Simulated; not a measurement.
For PbS (Cmcm, No. 63, 4 atoms in the cell; start mp-1018115; high-pressure phase), PBEsol (plane waves, PAW) gives:

```
Quantity               Result
---------------  ------------
cohesive energy  3.88 eV/atom
band gap              0.97 eV
```

Q: What does r²SCAN+rVV10 (plane waves, PAW) give for the same quantities?

A: 
- cohesive energy: 3.74 eV/atom (falls by 0.14 eV/atom)
- band gap: 1.33 eV (goes up by 0.36 eV)

Changes are worked out from the printed values.

Unless a cell is named, each level is at its own relaxed cell (PBEsol 25.15, r²SCAN+rVV10 25.81 Å³/atom).

Levels without +SOC leave out spin–orbit coupling, which shifts energies and cells of such heavy elements.

Spin–orbit coupling is included only where a level's name says +SOC; with heavier elements it mostly lowers gaps and can invert bands. Density-functional gaps are differences of (generalised) Kohn–Sham levels.

Caveats: the relaxation could not lower the start's symmetry, so the cell can be a saddle point above a distorted one (PBEsol, r²SCAN+rVV10). The program's density-functional and Hartree–Fock values are scalar-relativistic unless marked +SOC, with PAW data made under PBE.

A start named mp-… is a Materials Project structure, which need not be a measured phase.
